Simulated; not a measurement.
The parent structure is GaN in the zinc blende structure (space group F-43m, No. 216; a = 4.5488 Å). Axes: x, y, z lie along the cube axes.

Computed with DFT with PBE, PAW potentials and a 420 eV plane-wave cutoff, without spin-orbit coupling, earlier PAW set.

For the base:

Gap character: direct at Γ
Band gap: 1.54 eV
Valence-band top at Γ: 0.00, 0.00, 0.00 eV

Modification: the cell is compressed by 2.52 % along y with no lateral relaxation, atoms relaxed at fixed cell.

Task: Estimate the effect on the energy relative to the base, hole mass, gap character, band gap and valence-band top at Γ.

Result: The energy rises by 6.0 meV/atom; the hole mass amounts to 0.15 mₑ along y, 0.87 mₑ across (at Γ); the gap character remains direct at Γ; the band gap goes up by 0.09 eV (1.54 eV → 1.63 eV); the valence-band top at Γ (three highest levels, from the VBM) changes from 0.00, 0.00, 0.00 eV to 0.00, -0.11, -0.11 eV.

The cells carry an imposed strain or load. Effective masses come from finite differences of ±0.01 Å⁻¹. Whether these cells are dynamically stable was not tested. This is not the structure that GaN has at room temperature and ambient pressure. k-point labels follow each cell's own Brillouin zone.
